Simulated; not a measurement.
## Point defects in Ge

The reference is an 8-atom supercell of Ge in the diamond structure (space group Fd-3m, No. 227; a = 5.762 Å) at its relaxed geometry.

One neutral defect a cell, atoms relaxed at fixed cell.

All numbers come from plane-wave PAW DFT at the PBE level (unnamed code 420 eV), no spin-orbit coupling, earlier PAW set.

| change | pressure | largest displacement of a host atom from its site in the perfect cell |
|---|---|---|
| perfect supercell | 0.0 GPa | – |
| Ge interstitial (started 2.35 Å from the nearest host atom), symmetric start | 9.9 GPa | 0.07 Å |
| Sn on a Ge site | 3.9 GPa | 0.09 Å |
| Ni on a Ge site | -3.0 GPa | 0.12 Å |
| Li interstitial (started 2.50 Å from the nearest host atom) | 4.1 GPa | 0.06 Å |
| Ge vacancy | -0.8 GPa | 0.69 Å |

The magnetic state is the one reached from the starting moments; the real material's order can differ, and small cells can't hold many antiferromagnetic ones. In so small a cell the defect repeats every few ångströms: this is an ordered compound, not a dilute defect. Defects with a symmetric start kept the site's symmetry and may sit on a saddle; the others started slightly shaken. Starting moments died away, wholly or in part, for Ni on a Ge site; another magnetic solution may exist. Spin-polarised in the final run: Ni on a Ge site; the other runs are not.
